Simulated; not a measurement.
Take Ir in the fcc (Cu type) structure (space group Fm-3m, No. 225; a = 3.831 Å; relaxed with 0.1 eV smearing) as the base. Axes: x, y, z lie along the cube axes.

Calculations: PBEsol (plane waves to 420 eV, PAW, no spin-orbit coupling).

Base values:

| Quantity | Result |
|---|---|
| Pressure | 0.0 GPa |
| Shortest interatomic distance | 2.709 Å |

Perturbation: compressive biaxial strain of 0.42 % in the plane normal to [111], as in epitaxy on a mismatched substrate; the out-of-plane cell vector and the atoms relax.

Task: How does this affect the energy relative to the base?

Result: The energy goes up by 1.4 meV/atom.

Task: Estimate the effect on the out-of-plane strain.

Result: The out-of-plane strain amounts to +0.22 %.

Task: What happens to the pressure?

Result: The pressure (mean of the normal stresses, compression positive) goes from zero to 2.5 GPa.

Task: What happens to the shortest interatomic distance?

Result: The shortest interatomic distance falls by 0.011 Å, from 2.709 Å to 2.698 Å.

No phonon test of stability was made. The final runs are not spin-polarised.

The program is a code for electronic structure.
